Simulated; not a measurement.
Consider ZrC in the rock salt structure (space group Fm-3m, No. 225; a = 4.709 Å; relaxed with 0.1 eV smearing). Axes: x, y, z lie along the cube axes.

The values are results of DFT with PBE, PAW potentials and a 420 eV plane-wave cutoff, no spin-orbit coupling, not measurements.

Perturbation: the cell is stretched by 1.00 % along z with no lateral relaxation, atoms relaxed at fixed cell.

Q: Predict the stress tensor and what it implies for the stiffness.

A: Stress of the strained cell less that of the base (GPa, compression positive):
```
   -1.0     0.0     0.0
    0.0    -1.0     0.0
    0.0     0.0    -4.3
```

Then −Δσ_ii/ε with ε = 0.0100 gives relaxed-ion elastic constants: C33 ≈ 435 GPa, C13 ≈ 102 GPa and C23 ≈ 102 GPa.

Whether these cells are dynamically stable was not tested. The final runs are not spin-polarised.
